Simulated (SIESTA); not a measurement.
Worked example: self-consistent single point of Mg2NiH4 (Imm2, 7 atoms in the cell) in SIESTA.

Computed with GGA PBEsol, numerical atomic orbitals TZP, PseudoDojo PBEsol standard norm-conserving potentials (rewritten from UPF to PSML) in SIESTA.

```
Mg2NiH4
1.0
   -2.26262     3.16457     2.29178
    2.26262    -3.16457     2.29178
    2.26262     3.16457    -2.29178
Mg Ni H
2 1 4
Cartesian
  0.00000   1.58443   2.33437
  2.26262   1.58013   0.04258
  0.00000   0.00000   0.17624
  2.26262  -1.69589   2.05619
  2.26262   1.69589   2.05619
  3.34212   0.00000   1.17743
  1.18313   0.00000   1.17743
```

Reference input (self-consistent single point, DFT, LDA PW92, numerical atomic orbitals TZP, PseudoDojo LDA standard norm-conserving potentials (rewritten from UPF to PSML)): XC.functional = LDA; XC.authors = PW92; potentials = PseudoDojo LDA standard; PAO.BasisSize = TZP; PAO.EnergyShift = 0.01 Ry; MeshCutoff = 300 Ry; kgrid.MonkhorstPack = 7 7 7; OccupationFunction = FD; ElectronicTemperature = 580.23 K; MaxSCFIterations = 150; SCF.Mixer.Method = Pulay; SCF.Mixer.Weight = 0.1. This run's input differs from it in these lines:

```diff
@@ -1,2 +1,2 @@
-# files in the folder: Mg.psml Ni.psml H.psml (PseudoDojo LDA standard)
+# files in the folder: Mg.psml Ni.psml H.psml (PseudoDojo PBEsol standard)
 SystemName  Mg2NiH4
@@ -28,4 +28,4 @@
 
-XC.functional                LDA
-XC.authors                   PW92
+XC.functional                GGA
+XC.authors                   PBEsol
 PAO.BasisSize                TZP
```

Output (repeated stretches shortened):

```
        iscf     Eharris(eV)        E_KS(eV)     FreeEng(eV)     dDmax    Ef(eV) dHmax(eV)
   scf:    1    -7769.626447    -7826.863098    -7826.863294  1.496776 -2.499607 34.535383
   scf:    2    -7855.465958    -7849.827342    -7849.827363  0.414864 -3.823448  4.607291
   scf:    3    -7850.430297    -7850.172614    -7850.172640  0.035631 -3.864275  4.109514
   scf:    4    -7850.761154    -7850.608557    -7850.608890  0.129679 -3.705951  1.938715
   scf:    5    -7849.698773    -7850.429658    -7850.430081  0.076153 -3.497921  3.712266
   [... 4 lines left out ...]
   scf:   10    -7850.693844    -7850.693850    -7850.694219  0.000672 -3.644978  0.006746
   scf:   11    -7850.693851    -7850.693851    -7850.694220  0.000086 -3.644933  0.000802
   scf:   12    -7850.693851    -7850.693851    -7850.694220  0.000027 -3.644950  0.000187
   scf:   13    -7850.693851    -7850.693851    -7850.694220  0.000007 -3.644940  0.000685
SCF Convergence by DM+H criterion
max |DM_out - DM_in|         :     0.0000072584
max |H_out - H_in|      (eV) :     0.0006848042
SCF cycle converged after 13 iterations

Using DM_out to compute the final energy and forces

siesta: E_KS(eV) =            -7850.6939

siesta: E_KS - E_eggbox =     -7850.6939

siesta: Atomic forces (eV/Ang):
     1   -0.000188   -0.016801   -0.070502
     2    0.003165    0.015519   -0.070496
     3   -0.001421    0.002226    0.133082
     4    0.000541   -0.241790    0.119449
     5   -0.000521    0.241883    0.120844
     6    0.258256   -0.000368   -0.143333
     7   -0.252951   -0.000875   -0.136983
   Tot    0.006882   -0.000204   -0.047939
   Max    0.258256
   Res    0.127992    sqrt( Sum f_i^2 / 3N )
   Max    0.258256    constrained

   [... lines left out ...]
siesta: FreeEng =     -7850.694220
   [... lines left out ...]
siesta:     0.009085    0.000436   -0.000180
siesta:     0.000436    0.005080    0.000547
siesta:    -0.000180    0.000547    0.004942

siesta: Cell volume =         65.638775 Ang**3

siesta: Pressure (static):
siesta:                Solid            Molecule  Units
siesta:          -0.00006936         -0.00015011  Ry/Bohr**3
siesta:          -0.00636868         -0.01378236  eV/Ang**3
siesta:         -10.20375589        -22.08177223  kBar
```

The run converged in 13 iterations. Against the reference run the pressure goes from -3.58 to -1.02 GPa, the largest force goes from 0.378 to 0.295 eV/Å and the gap on the mesh moves little (0.277 to 0.274 eV).

The starting cell comes from a database of computed structures (which also holds hypothetical and non-ambient phases and stackings), without a prior relaxation at this level. Spin polarisation is off. Values carry the incompleteness of an atom-centred basis.

Cost on one core of a shared machine: roughly 40 s.
